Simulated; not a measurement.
LaC2 (I4/mmm, No. 139), treated with PBE (plane waves, PAW).

Run with plane-wave cutoff 500 eV, scalar-relativistic PAW data made under PBE.

Computed at the level's own relaxed cell.

Q: What does this level give for the volume per atom, equilibrium lattice constant a and c axis length?

A: 
- volume per atom: 17.11 Å³/atom
- equilibrium lattice constant a: 3.952 Å
- c axis length: 6.575 Å

Spin–orbit coupling is not included.

The computed numbers hold no vibrational or temperature effects.

The program is a quantum-chemistry and plane-wave code.
